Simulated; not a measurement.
Given:

```
CELL_PARAMETERS angstrom
      3.55802     0.00000     0.00000
      0.00000     3.55802     0.00000
      0.00000     0.00000     5.17186
ATOMIC_POSITIONS crystal
  Hf 0.50000 0.50000 0.50000
  Hf 0.00000 0.00000 0.00000
  O  0.00000 0.50000 0.69721
  O  0.00000 0.50000 0.19721
  O  0.50000 0.00000 0.80279
  O  0.50000 0.00000 0.30279
```

Space group of this cell: P4_2/nmc. The cell is taken as given; by r2SCAN its mean pressure is 4.1 GPa.

Level of theory: r2SCAN (plane waves, PAW).

The current runs along the normal of the first two printed vectors; no spin-orbit coupling. Scaled by the factor s: all lengths (ions clamped). The meshes follow the cell: 10×10×6 and 10×10 across at s = 0.98, 8×8×6 and 8×8 across at s = 1.00, 8×8×6 and 8×8 across at s = 1.02.

| s | mean pressure (GPa) | band gap (eV) |
|---|---|---|
| 0.98 | 23.2 | ? |
| 1.00 | 4.1 | 5.31 |
| 1.02 | -10.5 | 5.06 |

Task: Take the slope of the band gap against ln s from the two given rows, extrapolate to s = 0.98, and say what the run there gives.

Result: Slope = (5.06 − 5.31) / ln 1.02 = -12.6 eV. The line gives 5.31 + (-12.6) × ln 0.98 = 5.57 eV (worked out with the unrounded gaps, as is the difference below; the rounded figures shown can differ in the last digit). The run gives 5.53 eV, 0.04 eV under the line. The gaps are read on the k-mesh points, and the mesh at s = 0.98 differs from that of the other two rows, so part of this small difference may come from the mesh.
